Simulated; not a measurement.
**A computed series for Rb2InAgCl6: response to strain**

Start from Rb2InAgCl6 (space group Fm-3m, No. 225; a = 10.557 Å; a cell from a computed database, its experimental status unchecked). Axes: x, y, z lie along the cube axes.

Strains are applied to the cell and any free atomic positions relax; under biaxial strain the out-of-plane vector relaxes too.

Levels (PAW): PBE (420 eV, no SOC); PBEsol (420 eV, no spin-orbit coupling).

The base cell above is that of PBE; each level relaxes its own structures.

```json
[
 {"case": "biaxial strain +4.44 %, plane normal [001], relaxed out of plane", "band gap, PBE": "1.15 eV", "band gap, PBEsol": "0.90 eV"},
 {"case": "isotropic strain −0.87 %", "band gap, PBE": "0.94 eV", "band gap, PBEsol": "0.74 eV"},
 {"case": "isotropic strain +0.79 %", "band gap, PBE": "1.02 eV", "band gap, PBEsol": "0.79 eV"},
 {"case": "uniaxial strain ε_xx = −1.02 %", "band gap, PBE": "0.92 eV", "band gap, PBEsol": "0.71 eV"},
 {"case": "uniaxial strain ε_xx = +2.18 %", "band gap, PBE": "0.93 eV", "band gap, PBEsol": "0.70 eV"},
 {"case": "uniaxial strain ε_zz = −0.42 %", "band gap, PBE": "0.96 eV", "band gap, PBEsol": "0.74 eV"},
 {"case": "tensor shear ε_xy = −1.43 %", "band gap, PBE": "0.98 eV", "band gap, PBEsol": "0.76 eV"}
]
```

PBE lies above PBEsol in every row, by 0.20 eV to 0.25 eV. Near ties aside, they put the cases in the same order.

No phonon test of stability was made.
